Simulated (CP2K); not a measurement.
# A self-consistent single point of SiRu (P2_13, 8 atoms in the cell) with CP2K

Method: PBE, GPW, DZVP-MOLOPT-SR-GTH basis, GTH-PBE potentials (GTH_POTENTIALS) run with CP2K 2026.2.

Input:

```
&GLOBAL
  PROJECT calc
  RUN_TYPE ENERGY_FORCE
  PRINT_LEVEL LOW
&END GLOBAL
&FORCE_EVAL
  METHOD Quickstep
  STRESS_TENSOR ANALYTICAL
  &DFT
    BASIS_SET_FILE_NAME BASIS_MOLOPT
    POTENTIAL_FILE_NAME GTH_POTENTIALS
    &QS
      METHOD GPW
      EPS_DEFAULT 1E-10
    &END QS
    &MGRID
      CUTOFF 500
      REL_CUTOFF 40
      NGRIDS 5
    &END MGRID
    &SCF
      SCF_GUESS ATOMIC
      EPS_SCF 1E-6
      MAX_SCF 100
      ADDED_MOS 14
      &DIAGONALIZATION
        ALGORITHM STANDARD
      &END DIAGONALIZATION
      &MIXING
        METHOD BROYDEN_MIXING
        ALPHA 0.2
        NBUFFER 8
        BETA 1
      &END MIXING
      &SMEAR ON
        METHOD FERMI_DIRAC
        ELECTRONIC_TEMPERATURE [K] 232.09
      &END SMEAR
    &END SCF
    &KPOINTS
      SCHEME MONKHORST-PACK 6 6 6
      GAMMA_CENTERED T
    &END KPOINTS
    &XC
      &XC_FUNCTIONAL PBE
      &END XC_FUNCTIONAL
    &END XC
    &PRINT
      &MO
        EIGENVALUES T
        OCCUPATION_NUMBERS T
        NDIGITS 8
        FILENAME mo
        &EACH
          QS_SCF 0
        &END EACH
        ADD_LAST NUMERIC
      &END MO
      &MULLIKEN OFF
      &END MULLIKEN
    &END PRINT
  &END DFT
  &SUBSYS
    &CELL
      A 4.79853400 0.00000000 0.00000000
      B 0.00000000 4.79853400 0.00000000
      C 0.00000000 0.00000000 4.79853400
      PERIODIC XYZ
    &END CELL
    &COORD
      SCALED
      Si       0.16242000     0.33758000     0.66242000
      Si       0.33758000     0.66242000     0.16242000
      Si       0.66242000     0.16242000     0.33758000
      Si       0.83758000     0.83758000     0.83758000
      Ru       0.87059000     0.62941000     0.37059000
      Ru       0.62941000     0.37059000     0.87059000
      Ru       0.37059000     0.87059000     0.62941000
      Ru       0.12941000     0.12941000     0.12941000
    &END COORD
    &KIND Si
      BASIS_SET DZVP-MOLOPT-SR-GTH-q4
      POTENTIAL GTH-PBE-q4
    &END KIND
    &KIND Ru
      BASIS_SET DZVP-MOLOPT-SR-GTH-q16
      POTENTIAL GTH-PBE-q16
    &END KIND
  &END SUBSYS
  &PRINT
    &FORCES ON
    &END FORCES
    &STRESS_TENSOR ON
    &END STRESS_TENSOR
  &END PRINT
&END FORCE_EVAL
```

Output, abridged:

```
 GLOBAL| Method name                                                        CP2K
 GLOBAL| Project name                                                       calc
 GLOBAL| Run type                                                   ENERGY_FORCE

 TOTAL NUMBERS AND MAXIMUM NUMBERS

  Total number of            - Atomic kinds:                                   2
                             - Atoms:                                          8
                             - Shell sets:                                     8
                             - Shells:                                        52
                             - Primitive Cartesian functions:                 44
                             - Cartesian basis functions:                    180
                             - Spherical basis functions:                    156

  Maximum angular momentum of- Orbital basis functions:                        3
                             - Local part of the GTH pseudopotential:          2
                             - Non-local part of the GTH pseudopotential:      4

 SCF PARAMETERS         Density guess:                                    ATOMIC
                        max_scf:                                             100
                        max_diis:                                              4
                        eps_scf:                                        1.00E-06
                        eps_diis:                                       1.00E-01
                        eps_eigval:                                     1.00E-05
                        level_shift [a.u.]:                             0.000000
                        added MOs                                        14    0
                        Mixing method:                            BROYDEN_MIXING
                                                charge density mixing in g-space
                        Smear method:                                FERMI_DIRAC
                        Electronic temperature [K]:                        232.1
                        Electronic temperature [a.u.]:                  7.35E-04
                        Accuracy threshold:                             1.00E-10
                        No outer SCF

 Extrapolation method: initial_guess

 Number of electrons:                                                         80
 Number of occupied orbitals:                                                 40
 Number of molecular orbitals:                                                54

 Number of orbital functions:                                                156
 Number of independent orbital functions:                                    156

 SCF WAVEFUNCTION OPTIMIZATION

  Step     Update method      Time    Convergence         Total energy    Change
     1 NoMix/Diag. 0.20E+00      -     1.09451964      -396.8831232085 -3.97E+02
     2 Broy./Diag. 0.20E+00      -     0.04466588      -401.9305784697 -5.05E+00
     3 Broy./Diag. 0.20E+00      -     0.04896476      -398.1645593489  3.77E+00
     4 Broy./Diag. 0.20E+00      -     0.04222855      -394.9473294576  3.22E+00
     5 Broy./Diag. 0.20E+00      -     0.00650064      -395.0346218260 -8.73E-02
     6 Broy./Diag. 0.20E+00      -     0.00198044      -394.7794219332  2.55E-01
     7 Broy./Diag. 0.20E+00      -     0.00071903      -394.8018554544 -2.24E-02
     8 Broy./Diag. 0.20E+00      -     0.00021499      -394.7691028171  3.28E-02
     9 Broy./Diag. 0.20E+00      -     0.00007096      -394.7746653718 -5.56E-03
    10 Broy./Diag. 0.20E+00      -     0.00000872      -394.7716877788  2.98E-03
    11 Broy./Diag. 0.20E+00      -     0.00001400      -394.7719551740 -2.67E-04
    12 Broy./Diag. 0.20E+00      -     0.00000073      -394.7716668319  2.88E-04

  *** SCF run converged in    12 steps ***

  Electronic density on regular grids:        -80.0000000146       -0.0000000146
  Core density on regular grids:               79.9999999941       -0.0000000059
  Total charge density on r-space grids:       -0.0000000205
  Total charge density g-space grids:          -0.0000000205

  Overlap energy of the core charge distribution:               0.00000000001232
  Self energy of the core charge distribution:               -712.81119477407856
  Core Hamiltonian energy:                                    165.87207192978101
  Hartree energy:                                             197.77426868500609
  Exchange-correlation energy:                                -45.60680852629979
  Electronic entropic energy:                                  -0.00000414620601
  Fermi energy:                                                 0.50789469804788

  Total energy:                                              -394.77166683186402
  Total energy (extrapolated to T->0):                       -394.77166475876101

 ENERGY| Total FORCE_EVAL ( QS ) energy [hartree]           -394.771736328537088

 FORCES| Atomic forces [hartree/bohr]
 FORCES|   Atom     x               y               z               |f|
 FORCES|      1  1.94815428E-03 -1.94815201E-03  1.94817548E-03   3.37431313E-03
 FORCES|      2 -1.94815137E-03  1.94814641E-03  1.94818751E-03   3.37431516E-03
 FORCES|      3  1.94817523E-03  1.94812846E-03 -1.94820287E-03   3.37432744E-03
 FORCES|      4 -1.94817858E-03 -1.94813427E-03 -1.94816911E-03   3.37431324E-03
 FORCES|      5  2.93166942E-03 -2.93176150E-03  2.93178974E-03   5.07792302E-03
 FORCES|      6 -2.93179349E-03  2.93178815E-03  2.93168669E-03   5.07795054E-03
 FORCES|      7  2.93179859E-03  2.93168474E-03 -2.93178100E-03   5.07794823E-03
 FORCES|      8 -2.93167404E-03 -2.93169995E-03 -2.93168640E-03   5.07783048E-03
 FORCES| Sum     3.96375762E-11  2.99610978E-11  3.65903575E-11
 FORCES| Total atomic force                                       6.17062322E-11

 STRESS| Analytical stress tensor [bar]
 STRESS|                        x                   y                   z
 STRESS|      x       -7.99862852100E+04   4.47400344421E-03   4.44544655728E-03
 STRESS|      y        4.47400344421E-03  -7.99862983288E+04  -5.60707645559E-02
 STRESS|      z        4.44544655728E-03  -5.60707645559E-02  -7.99862359233E+04
 STRESS| 1/3 Trace                                            -7.99862731541E+04
```

The run converged in 12 iterations.

The starting cell comes from a database of computed structures (which also holds hypothetical and non-ambient phases and stackings), without a prior relaxation at this level. Its lattice was rescaled by a random factor within 2.5 % of one. Spin polarisation is off. Values carry the incompleteness of an atom-centred basis. With a pressure of about -8 GPa the cell is away from its equilibrium volume at this level.

Cost on one core of a shared machine: roughly 2 min.
